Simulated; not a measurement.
**SrPtAs (space group P6_3/mmc, No. 194; a cell from a computed database, its experimental status unchecked)**

SrPtAs is modelled in the hexagonal space group P6₃/mmc (No. 194), Pearson symbol hP6. Conventional cell: a = b = 4.236 Å, c = 8.927 Å, α = β = 90.00°, γ = 120.00°. Sr on 2a is coordinated by 6 As at 3.311 Å and 6 Pt at 3.311 Å. As on 2d has 3 Pt at 2.446 Å and 6 Sr at 3.311 Å. Pt on 2c sees 3 As at 2.446 Å and 6 Sr at 3.311 Å. (Neighbours: up to the widest gap in distance over summed covalent radii, below 1.35, at either atom; cation-cation and far metal-metal contacts left out.)

The values are results of PBEsol, no spin-orbit coupling, not measurements. Γ-centred 13×13×6 mesh, Fermi–Dirac width 0.05 eV.

| Property | Value |
|---|---|
| Volume per atom | 23.12 Å³ |
| Density | 8.56 g/cm³ |
| Band gap | zero |
| Total energy | -6897.354 eV/atom (σ→0; compares only within this code and set-up) |

Whether these cells are dynamically stable was not tested. All final runs are without spin polarisation. The density of states at the Fermi level is moderate, 0.68 states/eV per atom (both spins).
